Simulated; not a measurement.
Time series of an NVE run of InN (zinc blende; a metastable form), cell In32N32, begun in the crystal structure [in the run: it stayed crystalline; density 6.51 g/cm³, volume +6 % from the start crystal's]. Computed with PBE (plane waves, PAW). Free energies are counted from the first row's. On the run's last frame a denser k-mesh moved the forces by 0.033 eV/Å rms, the static pressure by -0.50 GPa and the free energy by -20 meV/atom, which is about how far such values are converged.

```tsv
t (fs)	F − F0 (eV)	E_kin (eV)	P (GPa)
0.0	0.000	5.541	-0.42
84.0	-0.816	6.355	-0.21
168.0	0.194	5.346	0.05
252.0	-0.442	5.982	0.17
336.0	0.645	4.899	0.06
420.0	-0.334	5.872	-0.24
504.0	-0.039	5.582	0.14
588.0	0.709	4.833	-0.27
672.0	-1.108	6.647	-0.40
756.0	-0.290	5.830	-0.27
840.0	-0.115	5.656	-0.56
924.0	-1.293	6.830	-0.19
1008.0	0.600	4.941	-0.44
1092.0	-0.902	6.442	-0.11
1176.0	-0.311	5.850	-0.51
1260.0	-0.495	6.034	-0.21
1344.0	-0.836	6.375	-0.30
1428.0	0.845	4.698	-0.43
1512.0	-0.418	5.958	0.01
1596.0	0.053	5.486	-0.19
1680.0	-0.014	5.553	-0.28
1764.0	-0.623	6.162	0.18
1848.0	0.167	5.374	-0.33
1932.0	-0.511	6.050	-0.46
2016.0	-0.805	6.344	-0.31
2100.0	0.285	5.257	-0.24
2184.0	-0.802	6.341	-0.13
2268.0	0.599	4.942	-0.33
2352.0	-0.148	5.688	-0.10
2436.0	-1.008	6.545	-0.29
2520.0	-0.321	5.857	-0.23
```

### Question
Estimate the mean temperature and pressure of the run and judge its energy conservation.

### Answer
With 3N − 3 = 189 degrees of freedom, T = 2⟨E_kin⟩/((3N − 3)k_B) = 713 ± 2 K over all steps; mean pressure -0.20 ± 0.02 GPa; F + E_kin drifts by 0.00 meV/atom per ps, negligible against the kinetic energy of 91 meV/atom.
